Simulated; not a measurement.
One thermal frame of Li3OCl (antiperovskite; a metastable compound), cell Li81Cl27O27, started from the crystal [in the run: it stayed crystalline; mean temperature 721 K (target 700 K); density 1.92 g/cm³, volume +5 % from the start crystal's], 700 K, computed (plane waves, PAW) at several levels on the same positions and k-sampling (Γ only); no spin polarisation or spin-orbit coupling.

The frame comes from MD with PBE. The base level is PBE (cutoff 420 eV), whose static pressure on this k-sampling is -0.7 GPa. On the run's last frame a denser k-mesh moved the forces by 0.002 eV/Å rms, the static pressure by -0.05 GPa and the free energy by -1 meV/atom, which is about how far such values are converged. That check is the base level's. Differences between levels on one k-sampling err less than the absolute values. Cutoffs of the other levels: 500 eV for r2SCAN, the files' default (420 eV for most) otherwise. Volume per atom 12.49 Å³.

| level | static pressure less the base's (GPa) | rms force change from the base (eV/Å) | gap at the supercell's Γ (eV) | cost |
|---|---|---|---|---|
| PBE | 0 | 0 | (not given) | (base) |
| r2SCAN | -1.4 | 0.02 | 4.37 | (not compared) |

The program is an electronic-structure code.
